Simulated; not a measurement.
The reference is TlBr in the zinc blende structure (space group F-43m, No. 216; a = 7.311 Å; a hypothetical phase, not in the database extracts checked).

The other end (x = 1) is TlF in the zinc blende structure (space group F-43m, No. 216; a hypothetical phase, not in the database extracts checked): 27.00 Å³/atom, gap 2.91 eV; this end may not be an ambient phase.

All numbers come from PBEsol (PAW, no SOC).

Before the change:

| Quantity | Value |
|---|---|
| Shortest interatomic distance | 3.166 Å |
| Band gap | 2.76 eV |

Now apply this change: F replaces 25.0 % of the Br, ordered in a cell of 8 atoms (starting symmetry Pmm2) and fully relaxed, which takes it out of zinc blende into another structure (Pmmm).

Starting cell:

```yaml
crystal:
  lattice:
    - [0.00000, -3.51374, -3.51374]
    - [-7.02749, 0.00000, 0.00000]
    - [0.00000, 7.02749, -7.02749]
  atoms:
    - { symbol: Br, position: [0.50000, 0.25000, 0.00000] }
    - { symbol: Br, position: [0.00000, 0.75000, 0.75000] }
    - { symbol: Br, position: [0.50000, 0.25000, 0.50000] }
    - { symbol: F, position: [0.00000, 0.75000, 0.25000] }
    - { symbol: Tl, position: [0.00000, 0.00000, 0.00000] }
    - { symbol: Tl, position: [0.50000, 0.50000, 0.75000] }
    - { symbol: Tl, position: [0.00000, 0.00000, 0.50000] }
    - { symbol: Tl, position: [0.50000, 0.50000, 0.25000] }
```

Question: Predict the new shortest interatomic distance, mixing energy, band gap, gap character and deviation of the volume from the linear.

Answer: The shortest interatomic distance drops by 0.6084 Å, from 3.166 Å to 2.557 Å; the mixing energy comes out as -82 meV/atom (against both zinc blende ends, so it includes the energy gained by leaving that structure and is not a mixing energy within one phase); the band gap drops by 1.317 eV to 1.45 eV; the gap character (in this cell's own zone, which can be folded) is direct at X; the deviation of the volume from the linear (Vegard-type) interpolation between the zinc blende ends is -32.3 %, which reflects the change to a denser structure and not mixing within zinc blende.

Each cell is one ordered arrangement of few atoms, which overstates ordering effects compared with a random alloy. Spin-orbit coupling, missing from the scalar runs, can matter with Tl. No phonon test of stability was made. Under x(F) = 0.25, 8 atoms, Pmm2 the cell changed shape so far that it is another structure. Labels are those of the standard path for the cell's own space group.
